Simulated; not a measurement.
Surface energy of the (110) surface of rock-salt PbS in its 1x1 cell (cut with top plane Pb + S, bottom plane Pb + S), outermost plane spacing 2.12 Å in the ideal cut, worked from total energies, which count from the potentials' own zero.

The numbers are results of PBE (plane waves to 420 eV, PAW), not measurements.

Model: 12-atom slab, Pb6S6, 10.6 Å thick at the start, 6x4x1 mesh, Fermi-Dirac 0.025 eV, dipole correction, all atoms relaxed; held to the start's symmetry, so lower structures may exist; no spin, no spin-orbit, no U.

| quantity | value |
|---|---|
| slab, Pb6S6 | -76856.5372 eV |
| bulk cell, PbS, on the slab's in-plane mesh | -12809.5656 eV |
| area of one face | 25.528 Å² |

Q: What surface energy follows, as the mean over the slab's two faces?

A: the slab holds N = 6 bulk cells, so E(slab) − N·E(bulk) = 0.856 eV. Divided by 2A = 51.06 Å² this is 16.8 meV/Å², and with 1 eV/Å² = 16.02 J/m², γ = 0.27 J/m².
